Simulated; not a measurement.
# C axis length of HfGe (model structure, started from the WC type, P-6m2, No. 187, 2 atoms in the cell) at several levels of theory

No measured value is used here. The r²SCAN relaxation ended in another cell shape, wide and short (a = 4.063 Å), while the other three ended narrow and tall (a = 3.10 to 3.15 Å). Its c axis therefore belongs to a different structure and doesn't show how r²SCAN shifts the c axis of the others. Which shape is lower in energy at each level was not compared.

| level (code) | value (Å) |
|---|---|
| PBE | 4.476 |
| PBEsol | 4.437 |
| PBE-D3(BJ) | 4.451 |
| r²SCAN | 3.002 |

Density-functional levels without +SOC have no spin–orbit coupling. The program's density-functional and Hartree–Fock values are scalar-relativistic unless marked +SOC, with PAW data made under PBE.

A model structure was made by putting elements into a prototype or built by hand; it is no filed structure, need not be a known phase, and can be a saddle point held by its symmetry.

The program is an electronic-structure code.
